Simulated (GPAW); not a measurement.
GPAW run on ZrC (rocksalt, lowered to I4mm by displacing one atom; 2 atoms in the cell): relaxation of the atoms.

Method: PBE, GPAW PAW datasets PBE (gpaw-data 1.0.1) (plane waves; GPAW).

The change in words: one atom moved by 0.15 angstrom; convergence.density: default → 1e-05 e/electron; optimizer: default → LBFGS; fmax: default → 0.05 eV/Å. Reference geometry:
```yaml
crystal:
  lattice:
    - [0.00000, 2.35705, 2.35705]
    - [2.35705, 0.00000, 2.35705]
    - [2.35705, 2.35705, 0.00000]
  atoms:
    - { symbol: Zr, position: [0.00000, 0.00000, 0.00000] }
    - { symbol: C, position: [0.50000, 0.50000, 0.50000] }
```

Reference input (self-consistent single point, DFT PBE, plane waves, GPAW PAW datasets PBE (gpaw-data 1.0.1)): mode = pw; ecut = 900 eV; xc = PBE; kpts = 7 7 7; mesh shift (steps) = 0 0 0; occupations.name = fermi-dirac; occupations.width = 0.1 eV; nbands = -6; symmetry.symmorphic = false; symmetry.tolerance = 0.0005; maxiter = 100. This run's input differs from it in these lines:

```diff
@@ -1,2 +1,3 @@
 from ase import Atoms
+from ase.optimize import LBFGS
 from ase.units import GPa
@@ -8,3 +9,3 @@
                     [2.357050, 2.357050, 0.000000]],
-              scaled_positions=[[0.000000, 0.000000, 0.000000],
+              scaled_positions=[[0.031819, 0.031819, -0.031819],
                                 [0.500000, 0.500000, 0.500000]],
@@ -17,2 +18,3 @@
             nbands=-6,
+            convergence={'density': 1e-05},
             symmetry={'symmorphic': False, 'tolerance': 0.0005},
@@ -21,2 +23,8 @@
 atoms.calc = calc
+
+opt = LBFGS(atoms, logfile='-')
+converged = opt.run(fmax=0.05, steps=40)
+print('Relaxation converged:', converged)
+print('Cell:', atoms.cell.cellpar().round(4))
+print(atoms.get_scaled_positions().round(5))
```

Log, with long lists cut:

```
     iter     time        total  log10-change:
                         energy   eigst   dens
iter:   1 --:--:--   -20.188791
iter:   2 --:--:--   -19.594591   -1.08  -0.85
iter:   3 --:--:--   -18.315477   -0.72  -0.93
iter:   4 --:--:--   -18.322351   -1.77  -1.44
iter:   5 --:--:--   -18.334245   -1.98  -1.51
iter:   6 --:--:--   -18.332179   -2.69  -2.22
iter:   7 --:--:--   -18.328555c  -3.32  -2.44
iter:   8 --:--:--   -18.328807c  -4.15  -2.52
iter:   9 --:--:--   -18.328809c  -5.45  -3.33
iter:  10 --:--:--   -18.328822c  -5.47  -3.41
iter:  11 --:--:--   -18.328825c  -6.28  -4.10
iter:  12 --:--:--   -18.328825c  -7.59c -4.29
iter:  13 --:--:--   -18.328823c  -6.85  -4.32
iter:  14 --:--:--   -18.328825c  -7.53c -4.58
iter:  15 --:--:--   -18.328824c  -8.18c -4.81
iter:  16 --:--:--   -18.328824c  -9.02c -4.84
iter:  17 --:--:--   -18.328824c  -8.65c -4.88
iter:  18 --:--:--   -18.328824c  -9.42c -5.37c
Converged after 18 iterations.

Dipole moment: (0.000000, 0.000000, -2.524657) |e|*Ang

Energy contributions relative to reference atoms: (reference = -98921.199351)

Kinetic:        +13.296384
Potential:      -15.336672
External:        +0.000000
XC:             -16.636361
Entropy (-ST):   -0.007453
Local:           +0.351552
SIC:             +0.000000
--------------------------
Free energy:    -18.332550
Extrapolated:   -18.328824

Showing only first 2 kpts
 Kpt  Band  Eigenvalues  Occupancy
  0     6     10.52931    0.51759
  0     7     10.79280    0.04886
  0     8     11.44426    0.00007
  0     9     12.27546    0.00000

  1     6      9.74386    1.99778
  1     7     10.24652    1.71032
  1     8     11.09897    0.00234
  1     9     12.67326    0.00000

Fermi level: 10.42409

No gap
   [... lines left out ...]
Atomic positions and initial magnetic moments
Free energy:    -18.358217
Fermi level: 10.40163
No gap
Atomic positions and initial magnetic moments
Free energy:    -18.406100
Fermi level: 10.33305
No gap
Atomic positions and initial magnetic moments
Free energy:    -18.406440
   [... lines left out ...]

LBFGS:    3 --:--:--      -18.406440        0.002811
Relaxation converged: True
Cell: [ 3.3334  3.3334  3.3334 60.     60.     60.    ]
[[0.01591 0.01591 0.98409]
 [0.51594 0.51594 0.48406]]
Energy (eV): -18.400877
Stress tensor:
     0.010184     0.000000    -0.000000
     0.000000     0.010184     0.000000
    -0.000000     0.000000     0.010179
Stress (GPa, Voigt): [ 1.6316  1.6316  1.6309  0.     -0.      0.    ]
```

The run converged. GPAW prints stress with tension positive. 

Summary of the result:
Free energy E − TS (from the program's reference atoms): -18.4064 eV
Fermi level (on the code's own zero): 10.33 eV
Largest force (vector length): 0.003 eV/Å
Relaxation steps: 3

The cell was held fixed and only the atoms moved, back to the rocksalt arrangement, so the stress left at the end belongs to the chosen lattice constant.

The starting cell has typed, rounded lattice constants, without a prior relaxation at this level. Its lattice was rescaled by up to half a per cent. For this run, on top of that: one atom moved by 0.15 angstrom. The relaxation keeps the symmetry of its start, so its end need not be a minimum.

Cost on one core of a shared machine: roughly 80 s.
